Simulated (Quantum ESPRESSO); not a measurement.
Worked example: self-consistent single point of LaMg (Pmma, 4 atoms in the cell) in Quantum ESPRESSO

Computed with LDA (PZ), GBRV 1.5 ultrasoft (LDA) pseudopotentials (plane waves; Quantum ESPRESSO 7.5).

The input file:

```fortran
&CONTROL
  calculation = 'scf'
  prefix = 'scf'
  outdir = './work'
  pseudo_dir = './'
  tprnfor = .true.
  tstress = .true.
/
&SYSTEM
  ibrav = 8
  celldm(1) = 10.61170036
  celldm(2) = 0.6769620352
  celldm(3) = 1.0309039137
  nat = 4
  ntyp = 2
  ecutwfc = 40
  ecutrho = 200
  occupations = 'smearing'
  smearing = 'gaussian'
  degauss = 0.0036749
/
&ELECTRONS
  conv_thr = 1e-10
/
ATOMIC_SPECIES
La   138.9055  la_lda_v1.uspp.F.UPF
Mg    24.3050  mg_lda_v1.4.uspp.F.UPF
ATOMIC_POSITIONS {crystal}
La    0.75000000    0.00000000    0.79310000
La    0.25000000    0.00000000    0.20690000
Mg    0.25000000    0.50000000    0.69324000
Mg    0.75000000    0.50000000    0.30676000
K_POINTS {automatic}
5 8 5  0 0 0
```

Output, abridged:

```
     G-vector sticks info
     --------------------
     sticks:   dense  smooth     PW     G-vecs:    dense   smooth      PW
     Sum        1211     971    281                39783    28479    4579

     bravais-lattice index     =            8
     lattice parameter (alat)  =      10.6117  a.u.
     unit-cell volume          =     833.9451 (a.u.)^3
     number of atoms/cell      =            4
     number of atomic types    =            2
     number of electrons       =        42.00
     number of Kohn-Sham states=           25
     kinetic-energy cutoff     =      40.0000  Ry
     charge density cutoff     =     200.0000  Ry
     scf convergence threshold =      1.0E-10
     mixing beta               =       0.7000
     number of iterations used =            8  plain     mixing
     Exchange-correlation=  SLA  PZ   NOGX NOGC
                           (   1   1   0   0   0   0   0)

     crystal axes: (cart. coord. in units of alat)
               a(1) = (   1.000000   0.000000   0.000000 )
               a(2) = (   0.000000   0.676962   0.000000 )
               a(3) = (   0.000000   0.000000   1.030904 )

     reciprocal axes: (cart. coord. in units 2 pi/alat)
               b(1) = (  1.000000  0.000000  0.000000 )
               b(2) = (  0.000000  1.477188  0.000000 )
               b(3) = (  0.000000  0.000000  0.970023 )

     ./la_lda_v1.uspp.F.UPF
     Pseudo is Ultrasoft + core correction, Zval = 11.0
     Using radial grid of  995 points,  8 beta functions with:
     Q(r) pseudized with  8 coefficients,  rinner =    1.700   1.700   1.700
                                                       1.700   1.700   1.700
                                                       1.700

     ./mg_lda_v1.4.uspp.F.UPF
     Pseudo is Ultrasoft, Zval = 10.0
     Using radial grid of  821 points,  7 beta functions with:
     Q(r) pseudized with  8 coefficients,  rinner =    1.200   1.200   1.200
                                                       1.200   1.200

     atomic species   valence    mass     pseudopotential
     La               11.00   138.90550     La( 1.00)
     Mg               10.00    24.30500     Mg( 1.00)

      8 Sym. Ops., with inversion, found ( 4 have fractional translation)

   Cartesian axes

     site n.     atom                  positions (alat units)
         1        La     tau(   1) = (   0.7500000   0.0000000   0.8176099  )
         2        La     tau(   2) = (   0.2500000   0.0000000   0.2132940  )
         3        Mg     tau(   3) = (   0.2500000   0.3384810   0.7146638  )
         4        Mg     tau(   4) = (   0.7500000   0.3384810   0.3162401  )

     number of k points=    45  Gaussian smearing, width (Ry)=  0.0037
                       cart. coord. in units 2pi/alat
        k(    1) = (   0.0000000   0.0000000   0.0000000), wk =   0.0100000
        k(    2) = (   0.0000000   0.0000000   0.1940045), wk =   0.0200000
        k(    3) = (   0.0000000   0.0000000   0.3880090), wk =   0.0200000
   [... 42 lines left out ...]

     Dense  grid:    39783 G-vectors     FFT dimensions: (  48,  36,  50)

     Smooth grid:    28479 G-vectors     FFT dimensions: (  48,  30,  45)

     Initial potential from superposition of free atoms

     starting charge      41.3423, renormalised to      42.0000

     negative rho (up, down):  1.698E-01 0.000E+00

     Self-consistent Calculation

     iteration #  1     ecut=    40.00 Ry     beta= 0.70
     Davidson diagonalization with overlap
     ethr =  1.00E-02,  avg # of iterations =  2.0

     Threshold (ethr) on eigenvalues was too large:
     Diagonalizing with lowered threshold

     Davidson diagonalization with overlap
     ethr =  4.46E-04,  avg # of iterations =  3.2

     negative rho (up, down):  1.392E-01 0.000E+00

     total energy              =    -454.51899373 Ry
     estimated scf accuracy    <       0.16471612 Ry

     iteration #  2     ecut=    40.00 Ry     beta= 0.70
     Davidson diagonalization with overlap
     ethr =  3.92E-04,  avg # of iterations =  3.7

     negative rho (up, down):  1.363E-01 0.000E+00

     total energy              =    -454.54991927 Ry
     estimated scf accuracy    <       0.05168923 Ry

     iteration #  3     ecut=    40.00 Ry     beta= 0.70
     Davidson diagonalization with overlap
     ethr =  1.23E-04,  avg # of iterations =  3.9

     negative rho (up, down):  1.332E-01 0.000E+00

     total energy              =    -454.56229286 Ry
     estimated scf accuracy    <       0.01770215 Ry

   [... 7 blocks of this kind left out ...]

     iteration # 11     ecut=    40.00 Ry     beta= 0.70
     Davidson diagonalization with overlap
     ethr =  5.95E-11,  avg # of iterations =  2.1

     negative rho (up, down):  1.310E-01 0.000E+00

     total energy              =    -454.56635766 Ry
     estimated scf accuracy    <       0.00000001 Ry

     iteration # 12     ecut=    40.00 Ry     beta= 0.70
     Davidson diagonalization with overlap
     ethr =  2.59E-11,  avg # of iterations =  4.8

     negative rho (up, down):  1.310E-01 0.000E+00

     End of self-consistent calculation

          k = 0.0000 0.0000 0.0000 (  3545 PWs)   bands (ev):

   -66.4506 -66.4504 -33.8888 -33.8884 -33.8877 -33.8867 -33.8861 -33.8842
   -24.6617 -24.5755  -8.5229  -8.4588  -8.0575  -8.0087  -7.9216  -7.8209
     3.5304   5.4683   7.6608   7.7481   8.0907   8.8046   9.1520  10.0109
    10.0643

          k = 0.0000 0.0000 0.1940 (  3540 PWs)   bands (ev):

   -66.4506 -66.4504 -33.8888 -33.8884 -33.8877 -33.8867 -33.8862 -33.8842
   -24.6587 -24.5784  -8.5036  -8.4359  -8.0945  -8.0308  -7.9170  -7.8255
     3.7864   5.5696   7.4896   7.7879   7.9333   8.9733   9.0989   9.8496
     9.9394

   [... 43 blocks of this kind left out ...]

     the Fermi energy is     8.4106 ev

!    total energy              =    -454.56635766 Ry
     estimated scf accuracy    <          1.5E-11 Ry
     smearing contrib. (-TS)   =      -0.00046423 Ry
     internal energy E=F+TS    =    -454.56589343 Ry

     The total energy is F=E-TS. E is the sum of the following terms:
     one-electron contribution =    -227.95977398 Ry
     hartree contribution      =     118.72838818 Ry
     xc contribution           =    -130.39034379 Ry
     ewald contribution        =    -214.94416385 Ry

     convergence has been achieved in  12 iterations

     negative rho (up, down):  1.310E-01 0.000E+00

     Forces acting on atoms (cartesian axes, Ry/au):

     atom    1 type  1   force =     0.00000000    0.00000000   -0.00291645
     atom    2 type  1   force =     0.00000000    0.00000000    0.00291645
     atom    3 type  2   force =     0.00000000    0.00000000    0.00267564
     atom    4 type  2   force =     0.00000000    0.00000000   -0.00267564

     Total force =     0.005597     Total SCF correction =     0.000015

     negative rho (up, down):  1.310E-01 0.000E+00
          total   stress  (Ry/bohr**3)                   (kbar)     P=      -27.67
  -0.00018083   0.00000000   0.00000000          -26.60        0.00        0.00
   0.00000000  -0.00019707   0.00000000            0.00      -28.99        0.00
   0.00000000   0.00000000  -0.00018650            0.00        0.00      -27.43

   JOB DONE.
```

The run converged in 12 iterations.

The starting cell comes from a database of computed structures (which also holds hypothetical and non-ambient phases and stackings), without a prior relaxation at this level.

Cost on one core of a shared machine: roughly 90 s.
